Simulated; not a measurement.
Migration barriers of dopant-vacancy pairs in metallic hosts: PBE bands (plane waves to 420 eV, PAW, climbing-image NEB) beside r2SCAN single points (500 eV) at the PBE geometries. Forward barriers of single hops from the lowest site run, static nuclei, no finite-size correction. The rows are a random draw from the bands that converged and passed our checks of state and shape. Saddle orders were checked for a part of the study's bands only and are not shown. Vacancies start on their lattice site; split forms were not set up. Spin-orbit coupling is left out.

```
Defect                                                                                                                                              Route  Hop (Å), direction in the unit cell  End over start, densest mesh run (eV)                Cell and PBE mesh  r2SCAN k-points  PBE (eV)
---------------------------------------------------------  ----------------------------------------------------------------------------------------------  -----------------------------------  -------------------------------------  -------------------------------  ---------------  --------
In-vacancy pair (In on Ru, Ru vacant) in hcp Ru, charge 0  In changes places with the vacancy (In-vacancy distance between ideal sites 2.66 Å throughout)      2.29 along (-0.58, -0.29, 0.43)                                   0.00  36 sites, 2×2×2 shifted along c        same mesh      0.77
Hf-vacancy pair (Hf on W, W vacant) in bcc W, charge 0     Hf changes places with the vacancy (Hf-vacancy distance between ideal sites 2.76 Å throughout)        2.36 along (0.43, 0.43, 0.43)                                   0.00          36 sites, 2×2×3 shifted        same mesh      0.86
Rh-vacancy pair (Rh on Al, Al vacant) in fcc Al, charge 0  Rh changes places with the vacancy (Rh-vacancy distance between ideal sites 2.86 Å throughout)        3.21 along (0.00, 0.56, 0.56)                                   0.00          32 sites, 3×3×3 shifted        same mesh      1.22
Mg-vacancy pair (Mg on Al, Al vacant) in fcc Al, charge 0  Mg changes places with the vacancy (Mg-vacancy distance between ideal sites 2.86 Å throughout)        2.61 along (0.00, 0.46, 0.46)                                   0.00          32 sites, 3×3×3 shifted        same mesh      0.45
In-vacancy pair (In on Al, Al vacant) in fcc Al, charge 0  In changes places with the vacancy (In-vacancy distance between ideal sites 2.86 Å throughout)        2.33 along (0.00, 0.41, 0.41)                                   0.00          32 sites, 3×3×3 shifted        same mesh      0.25
W-vacancy pair (W on Al, Al vacant) in fcc Al, charge 0     a nearby Al jumps into the vacancy (W-vacancy distance between ideal sites 2.86 Å throughout)       2.57 along (-0.45, 0.45, 0.00)                                   0.00          32 sites, 3×3×3 shifted        same mesh      0.38
Al-vacancy pair (Al on W, W vacant) in bcc W, charge 0     Al changes places with the vacancy (Al-vacancy distance between ideal sites 2.76 Å throughout)        2.41 along (0.44, 0.44, 0.44)                                   0.00          36 sites, 2×2×3 shifted        same mesh      0.60
Mo-vacancy pair (Mo on Al, Al vacant) in fcc Al, charge 0  a nearby Al jumps into the vacancy (Mo-vacancy distance between ideal sites 2.86 Å throughout)       2.58 along (-0.45, 0.45, 0.00)                                   0.00          32 sites, 3×3×3 shifted        same mesh      0.39
```

Q: What does r2SCAN give for each row, and how does it differ from PBE over these rows?

A: In the order of the rows: 0.77, 0.89, 1.33, 0.55, 0.34, 0.46, 0.68, 0.47 eV. Against PBE it lies higher in 7 of 8 rows and lower in 0 (differences of 0.03 eV or more). The mean difference is +0.07 eV (median +0.08) and the mean size 0.07 eV; the largest, +0.11 eV, is in row 3.
